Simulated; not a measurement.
An H-capped diamond nanowire along [110], 8 atoms a period besides the caps, relaxed period 2.540 Å, atoms relaxed at each strain.

| strain | energy (meV a period) | axial force (nN) |
|---|---|---|
| -0.015 | +39.4 | -3.39 |
| +0.015 | +37.3 | +3.09 |

Calculation: PBE (plane waves to 420 eV, PAW). Mesh 1×1×12. No spin polarisation. Isolated but for its images some 11 Å away. An idealised model, cut from the bulk lattice. Only distortions within the start's symmetry and period were free. Buckling under compression is shut out by symmetry and the short period. Energies are free energies at a Fermi–Dirac width of 0.02 eV, from the unstrained cell.

Largest distance between nuclei across the axis 6.0 Å.

### Question
Work out the axial stiffness dF/dε in two ways, and what it means for a modulus.

### Answer
From the forces: (+3.09 − (-3.39))/0.030 = 216 nN. From the energies: (E₊ + E₋)/(ε² c) = 0.0767 eV/(0.015² × 2.540 Å) = 134.2 eV/Å = 215 nN. The two agree to within 1 %. A modulus needs an area, which is a convention at this size: a disc as wide as the nuclei (6.0 Å) gives 764 GPa, one 2.5 Å wider 381 GPa.
